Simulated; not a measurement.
Base system: ReTe$_{2}$ in the CdI2 type structure (space group P-3m1, No. 164; a = 3.749 Å, c = 5.977 Å).

The values are results of PBE-D3(BJ), no SOC, not measurements.

One change was made to it. Results:

```csv
quantity,base,after
c/a ratio,1.594,2.451
shortest interatomic distance,269.1 pm,271.8 pm
```

Question: Which of these changes matches the shifts?
A) Te → Ga
B) Te → Se
C) Te → Os

Answer: C, Te → Os. For comparison, the c/a ratio in the other runs: Te → Ga gives 2.262; Te → Se gives 2.133.

A substituted structure can be a hypothetical phase: it was relaxed in the symmetry of its start and not tested for stability. Run without spin polarisation: ReTe2, ReOs2, Ga2Re and ReSe2 (odd electron count). The base is a generated model structure; ReTe2 need not exist in this form. ReOs2, Ga2Re and ReSe2 changed shape or symmetry markedly on relaxing and may have left the parent's structure type. The D3 term's C6 switches between coordination references near this geometry, which can add small steps to energies.
